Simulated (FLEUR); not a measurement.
Input and output of a self-consistent single point for AgAu (R-3m, 2 atoms in the cell) (FLEUR).

Level of theory: PBEsol, all-electron FLAPW (FLEUR), scalar-relativistic valence with spin-orbit coupling in second variation in FLEUR.

```yaml
crystal:
  lattice:
    - [1.42756, 0.82420, 4.63319]
    - [-1.42756, 0.82420, 4.63319]
    - [0.00000, -1.64841, 4.63319]
  atoms:
    - { symbol: Ag, position: [0.00000, 0.00000, 0.00000] }
    - { symbol: Au, position: [0.50000, 0.50000, 0.50000] }
```

Reference input (self-consistent single point, DFT, PBEsol, all-electron FLAPW (FLEUR), scalar-relativistic valence): Kmax = 4 1/bohr; GmaxXC = 14 1/bohr; xcFunctional = PBEs; jspins = 1; l_soc = F; mode = hist; fermiSmearingEnergy = 0.00367493 Htr; mesh (inpgen div1-3) = 9 9 9; inpgen gamma flag = false; Gmax = 14 1/bohr; numbands = 0; maxIterBroyd = 15. This run's input differs from it in these lines:

```diff
@@ -16,2 +16,3 @@
 &kpt div1=9 div2=9 div3=9 /
+&soc 0.0 0.0 /
 &end /
@@ -29,5 +30,5 @@
       <magnetism jspins="1"/>
-      <soc l_soc="F" theta="0.0" phi="0.0" spav="F"/>
+      <soc l_soc="T" theta="0.0" phi="0.0" spav="F"/>
       <expertModes spex="0" secvar="F"/>
-      <geometryOptimization l_f="T" forcealpha="1.0" forcemix="BFGS" epsdisp="0.00001" epsforce="0.00001"/>
+      <geometryOptimization l_f="F" forcealpha="1.0" forcemix="BFGS" epsdisp="0.00001" epsforce="0.00001"/>
       <ldaU l_linMix="F" mixParam="0.05" spinf="1.0"/>
```

Log, with long lists cut:

```
 Iteration:     1   Distance:      15.36943582 me/bohr^3
 Iteration:     2   Distance:      13.48996918 me/bohr^3
 Iteration:     3   Distance:       5.64473170 me/bohr^3
 Iteration:     4   Distance:       2.24631398 me/bohr^3
 Iteration:     5   Distance:       1.76771065 me/bohr^3
   [... 8 lines left out ...]
 Iteration:    14   Distance:       0.00010154 me/bohr^3
 Iteration:    15   Distance:       0.00002539 me/bohr^3
 Iteration:    16   Distance:       0.00002214 me/bohr^3
 Iteration:    17   Distance:       0.00000860 me/bohr^3
 Run finished successfully
 Stop message:
   all done

[file out, last iteration]
             iter=     17
[...]
          total density-effective poten   -4.2322298644E+04
          total charge density-energy d   -5.0719357857E+02
 Updated energy parameters for spin:           1
[...]
 fermi energy and band-weighting factors:
   [... 11 lines left out ...]

[...]
FERMIE:
          first approx. to ef    (T=0)  :   0.407370 htr   (energy of the highest occ. eigenvalue)
          number of occ. states  (T=0)  :       4257
          first approx. to seigv (T=0)  : -29.659039 htr
          sum of weights of occ. states :  34.000000
          sum of semicore charge        :   0.000000 e
FERHIS:  Fermi-Energy by histogram:
          bandgap                     :   0.000000 htr
   [... lines left out ...]
          charge neutrality (T=0)     :   0.000000    (zero if the highest occ. eigenvalue is "entirely" occupied)
     EF_NEWTON:  Adjust Fermi-Energy by Newton-Method.
 Direct bandgap for spin            1 :    2.2926658775924313E-002  Htr
 ---->    free energy=                    -24357.5125779912 htr
   [... lines left out ...]
 TOTAL FORCE FOR ATOM TYPE=  2  X=  0.000   Y=  0.000   Z= 13.133
                       FX_TOT= 0.000000 FY_TOT= 0.000000 FZ_TOT= 0.000000
No new postions, force convergence required= 0.00001; max force distance= 0.00000
---->    distance of charge densities for spin  1                 it=   17:     0.000009 me/bohr**3
GENERALIZED ANDERSON MIXING: alpha=   0.05000 History-length=2
     ******* it= 17  is completed********
```

The run converged in 17 iterations. 

The starting cell comes from a database of computed structures (which also holds hypothetical and non-ambient phases and stackings), without a prior relaxation at this level. Its lattice was rescaled by a random factor within 2.5 % of one. Values depend on the basis (sphere radii, cutoffs, local orbitals), which need not be converged. The log's line on a gap gives a spacing of levels on this mesh, which the program prints for metals too.

Cost on one core of a shared machine: roughly 3 min.
